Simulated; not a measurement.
Step 1 of the relaxation of Al vacancy + O on the N site in wurtzite AlN, charge 0: positions (Å) and forces (eV/Å). Level of theory: PBE, PAW (plane waves to 420 eV). 2×2×2 shifted k-points, spin-polarised from a moment of 2 μB. The relaxation began from the geometry relaxed at the charge before, with small random moves.

```
95
Lattice="9.3908 0.0000 0.0000 0.0000 10.8435 0.0000 0.0000 0.0000 10.0363" Properties=species:S:1:pos:R:3:forces:R:3 pbc="T T T"
Al    -0.0028     3.6437     2.4847    0.2435   -0.1974    0.0696
Al     1.5744     0.8707     2.5057   -0.3013    0.6710   -0.5898
Al     1.5836     4.5246     5.0289   -0.4293    0.6135   -0.4083
N      0.0296     1.8407     1.8878   -0.3475   -0.3873    0.3488
O      0.0176     3.8889     4.3348   -0.4637   -0.2026   -0.0647
N      1.7195     0.7798     4.3598    0.1324    0.5193   -0.1920
N      1.5736     4.5061     1.9425    0.2226    0.2361   -0.6164
Al     0.0031     1.7941     9.9713    0.0775    0.1617    0.4920
Al     0.0239     3.5844     7.5489   -0.1925    1.6215   -0.1521
Al     1.5673     0.9334     7.4776    0.1998   -0.9229    0.2510
Al     1.5697     4.5181    10.0255    0.1987    0.1305    0.4940
N     -0.0026     1.8412     7.1313    0.4661   -0.7852   -0.2743
N      0.0039     3.6388     9.4547    0.0327   -0.3451   -0.1575
N      1.5885     0.8908     9.4357   -0.2537    0.0929   -0.3140
N      1.5810     4.5327     6.9133   -0.4765   -0.5784    0.0128
Al     0.0017     7.2415     5.0031   -0.1197   -0.3692   -0.0716
Al     0.0046     9.0379     2.4999   -0.0711   -0.2757   -0.1013
Al     1.5725     6.3327     2.5033   -0.0906   -0.2477   -0.0899
Al     1.5932     9.9261     5.0012   -0.5539   -0.7287    0.6232
N      0.0014     7.2208     1.8950    0.0662    0.1740    0.0921
N      0.0068     9.0265     4.4102    0.0498    0.3670   -0.0130
N      1.5454     6.3207     4.3983    0.5689    0.3489    0.4701
N      1.5631     9.9215     1.8873    0.0612    0.0543    0.0769
Al     0.0036     7.2289    10.0262   -0.0335   -0.0483   -0.1263
Al    -0.0023     9.0363     7.5103    0.1172   -0.1194    0.0707
Al     1.5660     6.3148     7.5099    0.0083    0.4351    0.0652
Al     1.5686     9.9333    10.0146    0.0062   -0.1778   -0.1479
N     -0.0006     7.2219     6.9141    0.0373    0.0038   -0.0010
N     -0.0016     9.0299     9.4187    0.0432    0.0895    0.1117
N      1.5703     6.3226     9.4202   -0.0324   -0.0130    0.1052
N      1.5683     9.9260     6.9260   -0.0149    0.3608   -0.1832
Al     3.1017     1.8301     4.9929    0.3787    0.1328    0.2875
Al     3.1669     3.6091     2.5064   -0.6393    0.1269   -0.3151
Al     4.6964     0.9068     2.5037   -0.0404   -0.0048   -0.2673
Al     4.6922     4.5075     5.0026    0.1289    0.2366    0.0007
N      3.1361     1.8142     1.8855    0.0826   -0.2000    0.3448
N      3.0975     3.6478     4.4111    0.4371   -0.6864    0.0099
N      4.6928     0.9184     4.4147   -0.0498   -0.0186   -0.0927
N      4.7007     4.5148     1.8979    0.2293   -0.0154    0.0186
Al     3.1285     1.7978    10.0185    0.1782    0.2826    0.0275
Al     3.1196     3.6035     7.5088    0.4290    0.1812    0.0559
Al     4.7018     0.9017     7.5121   -0.0148    0.0839   -0.0866
Al     4.7014     4.5153    10.0201   -0.0707   -0.0010   -0.0308
N      3.1200     1.8094     6.8952    0.3051    0.0976    0.1526
N      3.1293     3.6218     9.4170   -0.0163   -0.2487    0.0537
N      4.6950     0.8993     9.4256   -0.0195    0.0245   -0.0790
N      4.6987     4.5153     6.9127    0.0007   -0.1989   -0.0016
Al     3.1419     7.2308     5.0083   -0.2422   -0.5101   -0.0576
Al     3.1260     9.0393     2.5084    0.1867   -0.2089   -0.2851
Al     4.6986     6.3282     2.4914    0.0674   -0.1066    0.0407
Al     4.7024     9.9474     4.9975   -0.0260   -0.0893    0.1677
N      3.1366     7.2250     1.9022   -0.0386    0.1623   -0.0615
N      3.1489     9.0105     4.4128    0.0459    0.3007   -0.0756
N      4.7011     6.3115     4.4066   -0.1163    0.0619    0.0145
N      4.6933     9.9454     1.9032    0.0979   -0.0208    0.1713
Al     3.1353     7.2299    10.0169   -0.0020   -0.0747    0.0765
Al     3.1374     9.0341     7.5060   -0.1178   -0.0538    0.1891
Al     4.6934     6.3182     7.5189    0.1024    0.0072   -0.0879
Al     4.6940     9.9372    10.0260    0.0450   -0.0163   -0.0371
N      3.1362     7.2228     6.9202   -0.0763    0.0196   -0.0290
N      3.1426     9.0314     9.4264   -0.1511    0.0240   -0.0380
N      4.6984     6.3188     9.4241   -0.0196    0.0244    0.1082
N      4.6945     9.9346     6.9192    0.0861    0.2178   -0.1857
Al     6.2759     1.8171     4.9828   -0.7145    0.6394    0.9608
Al     6.2812     3.5871     2.4666   -0.2138    0.7570   -0.0210
Al     7.8388     0.9139     2.4751    0.3004    0.0147   -0.1039
Al     7.8140     4.5163     5.0274    0.1445    0.4763   -0.4258
N      6.2545     1.8208     1.8809    0.1460   -0.5141    0.1035
N      6.2673     3.6127     4.3725    0.2342    0.0212    0.3627
N      7.6615     0.8407     4.3627    0.5842   -0.9184   -0.4404
N      7.8289     4.5337     1.8766   -0.0329   -0.2423    0.5064
Al     6.2613     1.7949    10.0173   -0.1209    0.2405   -0.2064
Al     6.2721     3.6018     7.5102   -0.2638    0.4167    0.2900
Al     7.8530     0.9381     7.4823   -0.8849   -0.9275    0.2962
Al     7.8272     4.5244    10.0273   -0.1593    0.1365   -0.2526
N      6.2754     1.8356     6.9405   -0.2284   -0.6118   -0.6302
N      6.2649     3.6170     9.4261    0.0666   -0.1359    0.0356
N      7.8109     0.8828     9.4392    0.2259    0.2489   -0.2147
N      7.8346     4.4952     6.9270    0.3421    0.0986   -0.3106
Al     6.2591     7.2258     5.0051   -0.1551   -0.1542    0.1012
Al     6.2721     9.0408     2.5047   -0.1670   -0.1272   -0.1156
Al     7.8248     6.3339     2.4985   -0.0008   -0.0105   -0.1731
Al     7.8390     9.9274     5.0311   -0.0209   -0.0376   -0.2121
N      6.2633     7.2279     1.8945   -0.0664    0.1402    0.0843
N      6.2488     9.0124     4.4195    0.2154    0.4753   -0.1228
N      7.8043     6.3549     4.3872    0.2716   -0.5262    0.5632
N      7.8361     9.9242     1.8853   -0.0713    0.3263    0.2204
Al     6.2598     7.2278    10.0274    0.0345   -0.0135   -0.1643
Al     6.2575     9.0316     7.5088   -0.0051   -0.0668    0.1361
Al     7.8312     6.3166     7.5043   -0.0859    0.1066    0.1787
Al     7.8199     9.9329    10.0183    0.0479   -0.2573   -0.1558
N      6.2578     7.2225     6.9203    0.0647   -0.0566   -0.0406
N      6.2511     9.0296     9.4236    0.0765    0.0657    0.0470
N      7.8264     6.3289     9.4234    0.0209   -0.0677   -0.0410
N      7.8224     9.9250     6.9265    0.1044    0.4931   -0.0237
```

The cell's energy here lies 0.46 eV above the relaxed end, reached after 5 steps.
